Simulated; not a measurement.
Consider the energy of one spin order of SrVHO2 (P4/mmm) over another. The value is E(A) − E(B), in meV per atom.

A: SrVHO2 (P4/mmm), 10 atoms in the cell; this is a structure built by hand that this text hasn't matched to a measured one; metallic (partly filled levels) with PBE; spin state with PBE: moments up on 1 and down on 1 atoms, net moment 0.0 μB a cell, k-point mesh 8×8×8 on the run's own vectors.
```
CELL_PARAMETERS angstrom
      2.77891     2.77891    -3.68394
     -2.77891     2.77891     3.68394
      2.77891    -2.77891     3.68394
ATOMIC_POSITIONS crystal
  Sr 0.50000 0.75000 0.25000
  V  0.00000 0.00000 0.00000
  O  0.50000 0.25000 0.25000
  O  0.00000 0.25000 0.75000
  H  0.00000 0.25000 0.25000
  Sr 0.50000 0.25000 0.75000
  V  0.00000 0.50000 0.50000
  O  0.50000 0.75000 0.75000
  O  0.00000 0.75000 0.25000
  H  0.00000 0.75000 0.75000
```
Directions of the spins with PBE, in the order of the atoms (0 for none): 0 + 0 0 0 0 - 0 0 0.

B: SrVHO2 (P4/mmm), 5 atoms in the cell; this is a structure built by hand that this text hasn't matched to a measured one; metallic (partly filled levels) with PBE; spin state with PBE: net moment 1.9 μB a cell, k-point mesh 10×8×8 on the run's own vectors.
```
CELL_PARAMETERS angstrom
      0.00000     0.00000     3.70605
      3.94144     0.00000     0.00000
      0.00000     3.94144     0.00000
ATOMIC_POSITIONS crystal
  Sr 0.50000 0.50000 0.50000
  V  0.00000 0.00000 0.00000
  O  0.00000 0.50000 0.00000
  O  0.00000 0.00000 0.50000
  H  0.50000 0.00000 0.00000
```

Computed with an electronic-structure code (plane waves, PAW), its PAW set soft_1, cutoff 420 eV, 500 eV for r2SCAN. The structures are at rest with PBE; other levels are single points on them. HSE06 runs on coarser k-point meshes, mended by the PBE difference between the two meshes. Neutral cells; Fermi-Dirac smearing of at most 0.05 eV in the solids, energies taken to zero width. The lattices are those relaxed with PBE, so at other levels the solids can be strained, which adds to the spread. A dispersion term (D3(BJ), or D4 for r2SCAN) was computed beside these levels and is taken off wherever the name lacks it. No zero-point or thermal terms. The structures are the rest points that the relaxations reached, not proven lowest. The d electrons get no Hubbard U. Spin states are those reached from the starting moments, not proven ground states. The state moves with the level: A is free of partly filled levels with HSE06 but metallic or partly filled with PBE; B is free of partly filled levels with HSE06 but metallic or partly filled with PBE.

Question: What is the computed value (r2SCAN)?

Answer: -32 meV/atom for A less B, so antiparallel moments (A) lies lower.

Question: How does the value move with the functional?

Answer: 
```tsv
Functional	value (meV/atom)	less r2SCAN
HSE06	-37	-5
```

The levels span 5 meV/atom, from HSE06 (-37) to r2SCAN (-32).

The program is a code for electronic structure.
